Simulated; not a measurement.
# Surface energy of the (110) face (lowest termination tried) of rock-salt TaC at several levels of theory

No measured value is used here.

```
level (code)     value (J/m²)
---------------  ------------
PBE             3.27
PBEsol          3.64
HSE06           3.57
```

Density-functional levels without +SOC have no spin–orbit coupling. Computed faces are unreconstructed. HSE06: exact exchange on metals is sensitive to the k mesh and can open a false gap. HSE06: the run warned that the count of filled bands differs between k points. Each level is taken at its own relaxed cell. The program's density-functional and Hartree–Fock values are scalar-relativistic unless marked +SOC, with PAW data made under PBE.

The program is a code for electronic structure.
